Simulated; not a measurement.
Start of a relaxation of (MgS)5/(ZnSe)11 zinc blende (001) superlattice on Ge (MgS held in this type, which need not be the stable form):

```yaml
crystal:
  lattice:
    - [4.07765, 0.00000, 0.00000]
    - [0.00000, 4.07765, 0.00000]
    - [0.00000, 0.00000, 45.56392]
  atoms:
    - { symbol: Mg, position: [0.00000, 0.00000, 0.00000] }
    - { symbol: S, position: [0.50000, 0.00000, 0.03099] }
    - { symbol: Mg, position: [0.50000, 0.50000, 0.06199] }
    - { symbol: S, position: [0.00000, 0.50000, 0.09298] }
    - { symbol: Mg, position: [0.00000, 0.00000, 0.12398] }
    - { symbol: S, position: [0.50000, 0.00000, 0.15497] }
    - { symbol: Mg, position: [0.50000, 0.50000, 0.18596] }
    - { symbol: S, position: [0.00000, 0.50000, 0.21696] }
    - { symbol: Mg, position: [0.00000, 0.00000, 0.24795] }
    - { symbol: S, position: [0.50000, 0.00000, 0.27895] }
    - { symbol: Zn, position: [0.50000, 0.50000, 0.31013] }
    - { symbol: Se, position: [0.00000, 0.50000, 0.34149] }
    - { symbol: Zn, position: [0.00000, 0.00000, 0.37286] }
    - { symbol: Se, position: [0.50000, 0.00000, 0.40422] }
    - { symbol: Zn, position: [0.50000, 0.50000, 0.43559] }
    - { symbol: Se, position: [0.00000, 0.50000, 0.46696] }
    - { symbol: Zn, position: [0.00000, 0.00000, 0.49832] }
    - { symbol: Se, position: [0.50000, 0.00000, 0.52969] }
    - { symbol: Zn, position: [0.50000, 0.50000, 0.56106] }
    - { symbol: Se, position: [0.00000, 0.50000, 0.59242] }
    - { symbol: Zn, position: [0.00000, 0.00000, 0.62379] }
    - { symbol: Se, position: [0.50000, 0.00000, 0.65516] }
    - { symbol: Zn, position: [0.50000, 0.50000, 0.68652] }
    - { symbol: Se, position: [0.00000, 0.50000, 0.71789] }
    - { symbol: Zn, position: [0.00000, 0.00000, 0.74925] }
    - { symbol: Se, position: [0.50000, 0.00000, 0.78062] }
    - { symbol: Zn, position: [0.50000, 0.50000, 0.81199] }
    - { symbol: Se, position: [0.00000, 0.50000, 0.84335] }
    - { symbol: Zn, position: [0.00000, 0.00000, 0.87472] }
    - { symbol: Se, position: [0.50000, 0.00000, 0.90609] }
    - { symbol: Zn, position: [0.50000, 0.50000, 0.93745] }
    - { symbol: Se, position: [0.00000, 0.50000, 0.96882] }
```

These are PBE (plane waves to 420 eV, PAW) values and carry that method's errors. No spin–orbit coupling. Its k-point mesh 6×6×1, Fermi–Dirac width 0.01 eV.

Held fixed: cell quantities a, b, angles; free forces relaxed under 0.02 eV/Å.

Q: What does it relax into, and how much energy is released?

A: The energy falls by 0.103 eV, and the end has space group Pmm2, which the start had and the run cannot lower.

```yaml
crystal:
  lattice:
    - [4.07765, 0.00000, 0.00000]
    - [0.00000, 4.07765, 0.00000]
    - [0.00000, 0.00000, 45.32010]
  atoms:
    - { symbol: Mg, position: [0.00000, 0.00000, 0.00266] }
    - { symbol: S, position: [0.50000, 0.00000, 0.03368] }
    - { symbol: Mg, position: [0.50000, 0.50000, 0.06464] }
    - { symbol: S, position: [0.00000, 0.50000, 0.09550] }
    - { symbol: Mg, position: [0.00000, 0.00000, 0.12641] }
    - { symbol: S, position: [0.50000, 0.00000, 0.15727] }
    - { symbol: Mg, position: [0.50000, 0.50000, 0.18819] }
    - { symbol: S, position: [0.00000, 0.50000, 0.21905] }
    - { symbol: Mg, position: [0.00000, 0.00000, 0.24993] }
    - { symbol: S, position: [0.50000, 0.00000, 0.28071] }
    - { symbol: Zn, position: [0.50000, 0.50000, 0.30880] }
    - { symbol: Se, position: [0.00000, 0.50000, 0.34016] }
    - { symbol: Zn, position: [0.00000, 0.00000, 0.37150] }
    - { symbol: Se, position: [0.50000, 0.00000, 0.40289] }
    - { symbol: Zn, position: [0.50000, 0.50000, 0.43431] }
    - { symbol: Se, position: [0.00000, 0.50000, 0.46569] }
    - { symbol: Zn, position: [0.00000, 0.00000, 0.49711] }
    - { symbol: Se, position: [0.50000, 0.00000, 0.52849] }
    - { symbol: Zn, position: [0.50000, 0.50000, 0.55991] }
    - { symbol: Se, position: [0.00000, 0.50000, 0.59129] }
    - { symbol: Zn, position: [0.00000, 0.00000, 0.62272] }
    - { symbol: Se, position: [0.50000, 0.00000, 0.65410] }
    - { symbol: Zn, position: [0.50000, 0.50000, 0.68552] }
    - { symbol: Se, position: [0.00000, 0.50000, 0.71690] }
    - { symbol: Zn, position: [0.00000, 0.00000, 0.74832] }
    - { symbol: Se, position: [0.50000, 0.00000, 0.77970] }
    - { symbol: Zn, position: [0.50000, 0.50000, 0.81113] }
    - { symbol: Se, position: [0.00000, 0.50000, 0.84251] }
    - { symbol: Zn, position: [0.00000, 0.00000, 0.87393] }
    - { symbol: Se, position: [0.50000, 0.00000, 0.90529] }
    - { symbol: Zn, position: [0.50000, 0.50000, 0.93673] }
    - { symbol: Se, position: [0.00000, 0.50000, 0.96809] }
```
